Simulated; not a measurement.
Cell and atoms of amorphous Hf36O70:

```
CELL_PARAMETERS angstrom
     11.64184    -0.11955    -0.00277
     -0.11955    11.25510    -0.41253
     -0.00277    -0.41253    11.39755
ATOMIC_POSITIONS crystal
  Hf 0.07023 0.74082 0.84599
  Hf 0.22480 0.15663 0.55408
  Hf 0.47919 0.49359 0.00912
  Hf 0.97144 0.55954 0.07893
  Hf 0.30172 0.93615 0.70399
  Hf 0.83469 0.11440 0.77189
  Hf 0.27537 0.10857 0.14355
  Hf 0.59572 0.83308 0.49960
  Hf 0.79448 0.07753 0.23010
  Hf 0.06666 0.19123 0.31551
  Hf 0.78528 0.56615 0.49753
  Hf 0.51249 0.61492 0.30297
  Hf 0.78073 0.83341 0.97185
  Hf 0.31735 0.62789 0.51963
  Hf 0.53311 0.14675 0.59023
  Hf 0.00522 0.68188 0.52502
  Hf 0.53782 0.15639 0.11984
  Hf 0.56663 0.96554 0.82185
  Hf 0.60286 0.26885 0.86628
  Hf 0.13736 0.08217 0.88766
  Hf 0.90670 0.98020 0.46519
  Hf 0.35053 0.40877 0.71388
  Hf 0.90560 0.27727 0.02942
  Hf 0.65118 0.55977 0.74493
  Hf 0.36547 0.68532 0.81900
  Hf 0.17222 0.91294 0.37933
  Hf 0.81537 0.29298 0.51772
  Hf 0.69169 0.41498 0.23899
  Hf 0.38128 0.34775 0.38088
  Hf 0.54565 0.85678 0.13954
  Hf 0.78520 0.74640 0.27911
  Hf 0.21331 0.37909 0.04665
  Hf 0.09709 0.41306 0.53401
  Hf 0.25642 0.65910 0.22501
  Hf 0.79746 0.80780 0.67879
  Hf 0.01918 0.89641 0.12561
  O  0.83966 0.43601 0.11444
  O  0.65772 0.12701 0.73838
  O  0.33678 0.49101 0.11725
  O  0.41561 0.86140 0.82477
  O  0.16560 0.91224 0.82136
  O  0.81910 0.91918 0.30920
  O  0.98448 0.75689 0.69230
  O  0.20226 0.29422 0.41922
  O  0.77311 0.94816 0.84021
  O  0.32591 0.42258 0.89489
  O  0.87574 0.98154 0.64165
  O  0.55985 0.11061 0.94515
  O  0.77380 0.83696 0.49189
  O  0.48987 0.29427 0.72826
  O  0.97225 0.84399 0.95272
  O  0.75261 0.70352 0.82544
  O  0.94703 0.49963 0.56212
  O  0.54138 0.99227 0.49048
  O  0.21107 0.10625 0.72481
  O  0.13858 0.01043 0.05540
  O  0.04098 0.38113 0.00077
  O  0.41754 0.72576 0.19264
  O  0.03143 0.85156 0.46212
  O  0.67884 0.66888 0.60150
  O  0.73147 0.44836 0.62822
  O  0.22536 0.06853 0.30238
  O  0.14675 0.56975 0.47999
  O  0.90214 0.65232 0.37881
  O  0.01579 0.00562 0.27865
  O  0.44417 0.04395 0.71391
  O  0.62859 0.01651 0.19210
  O  0.92219 0.72522 0.15024
  O  0.19768 0.32730 0.65317
  O  0.24760 0.19873 0.98013
  O  0.12796 0.54902 0.14827
  O  0.84144 0.13217 0.40314
  O  0.26754 0.97614 0.52877
  O  0.17012 0.26757 0.18397
  O  0.47941 0.69129 0.47229
  O  0.65803 0.22777 0.51399
  O  0.69061 0.59849 0.34047
  O  0.47757 0.56112 0.72467
  O  0.98754 0.30824 0.42962
  O  0.52754 0.31419 0.02872
  O  0.88384 0.23038 0.66073
  O  0.39281 0.21167 0.50074
  O  0.60518 0.87845 0.97308
  O  0.07438 0.09279 0.47937
  O  0.69182 0.23477 0.19031
  O  0.36842 0.45199 0.53523
  O  0.30248 0.75981 0.64869
  O  0.60040 0.79581 0.30878
  O  0.62061 0.45341 0.88066
  O  0.53552 0.41914 0.33438
  O  0.70267 0.76384 0.11690
  O  0.21995 0.69246 0.90552
  O  0.85201 0.97149 0.09076
  O  0.78362 0.40403 0.38338
  O  0.97679 0.14263 0.89395
  O  0.25238 0.75217 0.39081
  O  0.77599 0.24636 0.91151
  O  0.41807 0.00538 0.11517
  O  0.62620 0.87299 0.67648
  O  0.34241 0.54449 0.33703
  O  0.15542 0.81364 0.20606
  O  0.47120 0.65420 0.95148
  O  0.92950 0.19841 0.17899
  O  0.40448 0.22714 0.22129
  O  0.98564 0.60699 0.92203
  O  0.58619 0.53276 0.14882
```

Methods: PBE, scalar-relativistic without spin-orbit coupling; r2SCAN, scalar-relativistic without spin-orbit coupling. Neutral PBE cell, which sets geometry, pressure and energy: sampling: a 2×2×2 Γ-centred mesh; Fermi-Dirac width 0.02 eV; no spin polarisation. The usual formal charges leave 4 electrons over, so the level spacing at the Fermi energy parts defect or band states and needn't be the band gap.

Preparation: random packing, a CHGNet melt and quench, and a DFT relaxation. O atoms were pushed apart under 1.9 Å during the dynamics, to hinder bonds among them. The hot cell started wider than the set density and was brought back towards it in steps. It is the lowest in DFT energy of 4 quenches. It is a model cell: composition and starting density were chosen by hand, and all elements were melted together. No dispersion term was used. Its density started from a set value of 8.40 and ended at 8.40 g/cm³. Cooling (nominally 120 K/ps over its main leg) ran many orders faster than in experiment, which tends to leave more defects and strain. Values belong to this one cell and scatter from quench to quench. The volume was held where the preparation left it and the shape relaxed.

Q: Give the pressure, the energy against reference phases and the spacing of the highest filled and lowest empty levels.

A: 
| Quantity | Value |
|---|---|
| Pressure on a 2×2×2 Γ-centred mesh | -2.13 GPa |
| Largest force and stress component on that mesh (the relaxation ran on the zone centre alone) | 0.08 eV/Å and 2.1 GPa |
| Energy relative to HfO2 (P2_1/c) + hcp Hf (lowest mix at this level among the phases computed, not always the ambient ones) | 0.185 eV/atom |
| Level spacing at the Fermi energy on a 2×2×2 Γ-centred mesh (PBE) | 0.87 eV |
| Level spacing at the Fermi energy at the zone centre (PBE) | 0.99 eV |
| Level spacing at the Fermi energy at the zone centre (r2SCAN) | 1.19 eV |
| Distance between the nearest levels spread over more than a fifth of the atoms or a third of the atoms of their main element (six at least) (PBE, zone centre) | 0.99 eV |

Q: At PBE and the zone centre, how localised are the states just below and above the Fermi level (participation number: the atoms over which a state spreads)?

A: The highest filled state is spread over 17.0 atoms' worth, largest on Hf22, with weights by element (charge in smoothed Voronoi cells) Hf 0.61, O 0.39. The lowest empty state is spread over 22.6 atoms' worth, largest on Hf28, with weights by element (charge in smoothed Voronoi cells) Hf 0.60, O 0.40.

Neighbours within Hf-Hf 3.34 Å, Hf-O 2.62 Å, O-O 1.58 Å count as bonded. Two cations that share two anions don't count as bonded, nor two that share one unless they lie closer than Hf-Hf 3.25 Å.

Added carriers, by PBE, scalar-relativistic without spin-orbit coupling on the zone centre alone. Charged cells keep the cell fixed and stand in a uniform background, with no image correction, at a width of 0.01 eV; where the count is odd the moment is locked at 1 μB, unless the neutral cell bore moments. Each starts from the undistorted neutral geometry alone. PBE's self-interaction favours spread-out carriers, so it can miss traps that a hybrid finds.

Q: What happens at PBE when the cell takes an extra electron and the atoms relax?

A: Relaxation lowers the charged cell by 0.42 eV. The largest moves are O37 0.20 Å, Hf28 0.17 Å, Hf4 0.16 Å, O68 0.13 Å. The level that holds the added charge spreads over 16.7 atoms' worth, most on Hf31 (weight 0.13): a carrier shared by many atoms, but not by the whole cell. No bond crosses its cut-off with a change of over 0.15 Å (metal-metal contacts aside). Made neutral again at that geometry, the cell lies +0.68 eV from the neutral start (a closed shell was imposed there, with levels 0.11 eV apart, so this is an upper bound).

Q: What happens at PBE when the cell takes a hole and the atoms relax?

A: Relaxation lowers the charged cell by 0.44 eV. The largest moves are O63 0.19 Å, O92 0.12 Å, Hf22 0.09 Å, Hf25 0.08 Å. The level that was emptied spreads over 20.6 atoms' worth, most on Hf22 (weight 0.14): a carrier shared by many atoms, but not by the whole cell. No bond crosses its cut-off with a change of over 0.15 Å (metal-metal contacts aside). Made neutral again at that geometry, the cell lies +0.37 eV from the neutral start (a closed shell was imposed there, with levels 0.28 eV apart, so this is an upper bound).

A PBE run started with 1 μB on atoms that lack a bond or may hold spare charge lost its moments; other starts weren't tried.
